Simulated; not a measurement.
Structures of equal composition on the (000-1) surface of 4H silicon carbide (C plane on top): (√3x√3)R30° Ag adatom at H3; (√3x√3)R30° Ag adatom at T4. The slabs share one bottom face, and each structure is named by its start. These are constructed structures in small cells; real faces may alloy, dewet or reconstruct in larger ones, and not all known structures of the face are among them. Slabs of about 11 Å, Fermi-Dirac smearing of 0.025 eV. Bottom of the slabs: H caps. Relaxed from the named starts with such symmetry as they have, on meshes of like density; energies extrapolated to zero smearing; no spin-orbit coupling, no U. Both structures were run without spin polarisation; their partly filled surface states could turn magnetic, which might change a close order.

Method: PBE (plane waves to 420 eV, PAW).

Problem. Rank these by energy per 1x1 cell (lowest first), as PBE without spin polarisation gives it.

Solution. (√3x√3)R30° Ag adatom at H3 (0.000 eV, no gap on the mesh), (√3x√3)R30° Ag adatom at T4 (0.036 eV, no gap on the mesh)
